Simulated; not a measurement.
# SrO, response to strain

The reference is SrO in the rock salt structure (space group Fm-3m, No. 225; a = 5.195 Å). Axes: x, y, z lie along the cube axes.

Strains are applied to the cell and any free atomic positions relax; under biaxial strain the out-of-plane vector relaxes too.

Method: PBE (PAW, no SOC).

Candidates:
(a) biaxial strain +1.00 %, plane normal [001], relaxed out of plane
(b) biaxial strain +2.50 %, plane normal [001], relaxed out of plane
(c) biaxial strain +3.00 %, plane normal [001], relaxed out of plane
(d) biaxial strain +0.50 %, plane normal [001], relaxed out of plane

Notes on the quantities. energy relative to the base: free energy F.

Q: Order them by energy relative to the base, lowest first.

A: (d) biaxial strain +0.50 %, plane normal [001], relaxed out of plane (+0.5 meV/atom), (a) biaxial strain +1.00 %, plane normal [001], relaxed out of plane (+1.9 meV/atom), (b) biaxial strain +2.50 %, plane normal [001], relaxed out of plane (+11 meV/atom), (c) biaxial strain +3.00 %, plane normal [001], relaxed out of plane (+16 meV/atom)

Whether these cells are dynamically stable was not tested.
